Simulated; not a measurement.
**Amorphous zirconia (Zr20O40)**

The cell was made by melting and quenching with the CHGNet potential and then relaxed with DFT. O atoms were pushed apart under 1.9 Å during the dynamics, to hinder bonds among them. The hot cell started wider than the set density and was brought back towards it in steps. It is the lowest in DFT energy of 2 quenches. It is a model cell: composition and starting density were chosen by hand, and all elements were melted together. No dispersion term was used.

Methods: PBE, scalar-relativistic without spin-orbit coupling; r2SCAN, scalar-relativistic without spin-orbit coupling; PBE0, scalar-relativistic without spin-orbit coupling. Geometry, pressure, stress and energy are those of the PBE run. Its sampling: a 2×2×2 Γ-centred mesh; Fermi-Dirac width 0.02 eV; no spin polarisation. Other functionals are single points at the zone centre (r2SCAN at 500 eV; exact exchange cut at the cell's faces), free to take moments where seeds were set. At PBE the levels at the filled edge of the gap are localised (band-tail or defect states).

The number of atoms in the cell comes out as 60 and the density (volume relaxed, without dispersion) comes out as 5.34 g/cm^3. The volume per atom comes out as 12.78 Å³ and the pressure on a 2×2×2 Γ-centred mesh comes out as 0.05 GPa. The largest force and stress component on that mesh (the relaxation ran on the zone centre alone) comes out as 0.12 eV/Å and 0.1 GPa and the energy relative to monoclinic ZrO2 (lowest mix at this level among the phases computed, not always the ambient ones) is 0.173 eV/atom. The level gap on a 2×2×2 Γ-centred mesh (PBE) is 3.38 eV. The level gap at the zone centre (PBE) comes out as 3.43 eV. The level gap at the zone centre (r2SCAN) comes out as 3.89 eV and the level gap at the zone centre (PBE0) is 5.75 eV.

Neighbours within Zr-Zr 3.41 Å, Zr-O 2.64 Å, O-O 1.58 Å count as bonded. Two cations that share two anions don't count as bonded, nor two that share one unless they lie closer than Zr-Zr 3.32 Å.

```yaml
Mean coordination of Zr by anions: 6.55 (2 with 5, 6 with 6, 11 with 7, 1 with 8)
Mean coordination of O: 3.27 (5 with 2, 19 with 3, 16 with 4)
Mean Zr-O bond: 2.172 Å (spread 0.124 Å, 131 counted)
Bond angle at Zr: mean 101.6°, spread 29.0°
```

Its density started from a set value of 4.91 g/cm³. The quench (nominally 600 K/ps over its main leg) was far faster than any real one, so the model tends to hold more defects than a real film. Values belong to this one cell and scatter from quench to quench. Volume and shape were free in the relaxation. On a 2×2×2 Γ-centred mesh force components of up to 0.12 eV/Å stay, since the relaxation ran on the zone centre alone.
